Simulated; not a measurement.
# Generalised stacking-fault line: MgS (rock salt), {100} plane, cut in the gap of 2.62 Å between MgS and MgS layers, slip along <100>

These are PBE (plane waves to 420 eV, PAW) values and carry that method's errors.

One fault in a tilted periodic cell of 6 layers (15.690 Å high, held); atoms relax along the normal alone, which with the held height raises the peaks somewhat. Slip vector 5.230 Å long. k-points: Γ-centred 7×7×2 mesh; occupations: Fermi-Dirac, 0.050 eV; spin polarisation not allowed. Spin-orbit coupling is left out.

| fraction of slip | γ (mJ/m²) |
|---|---|
| 0.000 | 0 |
| 0.056 | 64 |
| 0.111 | 260 |
| 0.167 | 565 |
| 0.222 | 893 |
| 0.278 | 1167 |
| 0.333 | 1375 |
| 0.389 | 1523 |
| 0.444 | 1611 |
| 0.500 | 1640 |
| 0.556 | 1611 |
| 0.611 | 1523 |
| 0.667 | 1375 |
| 0.722 | 1167 |
| 0.778 | 893 |
| 0.833 | 565 |
| 0.889 | 260 |
| 0.944 | 64 |

- highest fault energy on the line = 1640 mJ/m² at 0.50 of the slip
- inner minima (faults that can rest on this line) = none on the points computed
- steepest rise (ideal shear stress of rigid slip, from neighbouring points) = 11 GPa
- pressure of the held cell at the peak = 3.74 GPa
